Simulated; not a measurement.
Start of a relaxation of (BeSe)2/(ZnS)12 zinc blende (110) superlattice on ZnS:

```yaml
crystal:
  lattice:
    - [3.84930, 0.00000, 0.00000]
    - [0.00000, 5.44334, 0.00000]
    - [0.00000, 0.00000, 26.62088]
  atoms:
    - { symbol: Be, position: [0.00000, 0.00000, 0.00000] }
    - { symbol: Se, position: [0.50000, 0.25000, 0.00000] }
    - { symbol: Be, position: [0.50000, 0.50000, 0.06621] }
    - { symbol: Se, position: [0.00000, 0.75000, 0.06621] }
    - { symbol: Zn, position: [0.00000, 0.00000, 0.13546] }
    - { symbol: S, position: [0.50000, 0.25000, 0.13546] }
    - { symbol: Zn, position: [0.50000, 0.50000, 0.20776] }
    - { symbol: S, position: [0.00000, 0.75000, 0.20776] }
    - { symbol: Zn, position: [0.00000, 0.00000, 0.28006] }
    - { symbol: S, position: [0.50000, 0.25000, 0.28006] }
    - { symbol: Zn, position: [0.50000, 0.50000, 0.35236] }
    - { symbol: S, position: [0.00000, 0.75000, 0.35236] }
    - { symbol: Zn, position: [0.00000, 0.00000, 0.42466] }
    - { symbol: S, position: [0.50000, 0.25000, 0.42466] }
    - { symbol: Zn, position: [0.50000, 0.50000, 0.49696] }
    - { symbol: S, position: [0.00000, 0.75000, 0.49696] }
    - { symbol: Zn, position: [0.00000, 0.00000, 0.56925] }
    - { symbol: S, position: [0.50000, 0.25000, 0.56925] }
    - { symbol: Zn, position: [0.50000, 0.50000, 0.64155] }
    - { symbol: S, position: [0.00000, 0.75000, 0.64155] }
    - { symbol: Zn, position: [0.00000, 0.00000, 0.71385] }
    - { symbol: S, position: [0.50000, 0.25000, 0.71385] }
    - { symbol: Zn, position: [0.50000, 0.50000, 0.78615] }
    - { symbol: S, position: [0.00000, 0.75000, 0.78615] }
    - { symbol: Zn, position: [0.00000, 0.00000, 0.85845] }
    - { symbol: S, position: [0.50000, 0.25000, 0.85845] }
    - { symbol: Zn, position: [0.50000, 0.50000, 0.93075] }
    - { symbol: S, position: [0.00000, 0.75000, 0.93075] }
```

Level of theory: PBE (plane waves to 420 eV, PAW). No spin–orbit coupling. Its k-point mesh 6×5×1, Fermi–Dirac width 0.01 eV.

Held fixed: cell quantities a, b, angles; free forces relaxed under 0.02 eV/Å.

**Question.** What does it relax into, and how much energy is released?

**Answer.** The energy falls by 0.502 eV, and the end has space group Pmn2_1, which the start had and the run cannot lower.

```yaml
crystal:
  lattice:
    - [3.84930, 0.00000, 0.00000]
    - [0.00000, 5.44334, 0.00000]
    - [0.00000, 0.00000, 26.63388]
  atoms:
    - { symbol: Be, position: [0.00000, 0.96773, 0.99796] }
    - { symbol: Se, position: [0.50000, 0.20603, 0.00202] }
    - { symbol: Be, position: [0.50000, 0.46773, 0.06824] }
    - { symbol: Se, position: [0.00000, 0.70603, 0.06419] }
    - { symbol: Zn, position: [0.00000, 0.00067, 0.13538] }
    - { symbol: S, position: [0.50000, 0.25733, 0.13441] }
    - { symbol: Zn, position: [0.50000, 0.50657, 0.20742] }
    - { symbol: S, position: [0.00000, 0.75670, 0.20842] }
    - { symbol: Zn, position: [0.00000, 0.00702, 0.28049] }
    - { symbol: S, position: [0.50000, 0.25701, 0.27989] }
    - { symbol: Zn, position: [0.50000, 0.50675, 0.35228] }
    - { symbol: S, position: [0.00000, 0.75673, 0.35260] }
    - { symbol: Zn, position: [0.00000, 0.00689, 0.42481] }
    - { symbol: S, position: [0.50000, 0.25691, 0.42462] }
    - { symbol: Zn, position: [0.50000, 0.50683, 0.49691] }
    - { symbol: S, position: [0.00000, 0.75683, 0.49704] }
    - { symbol: Zn, position: [0.00000, 0.00683, 0.56930] }
    - { symbol: S, position: [0.50000, 0.25683, 0.56917] }
    - { symbol: Zn, position: [0.50000, 0.50689, 0.64140] }
    - { symbol: S, position: [0.00000, 0.75691, 0.64159] }
    - { symbol: Zn, position: [0.00000, 0.00675, 0.71393] }
    - { symbol: S, position: [0.50000, 0.25673, 0.71361] }
    - { symbol: Zn, position: [0.50000, 0.50702, 0.78572] }
    - { symbol: S, position: [0.00000, 0.75701, 0.78631] }
    - { symbol: Zn, position: [0.00000, 0.00657, 0.85879] }
    - { symbol: S, position: [0.50000, 0.25670, 0.85779] }
    - { symbol: Zn, position: [0.50000, 0.50067, 0.93083] }
    - { symbol: S, position: [0.00000, 0.75733, 0.93180] }
```
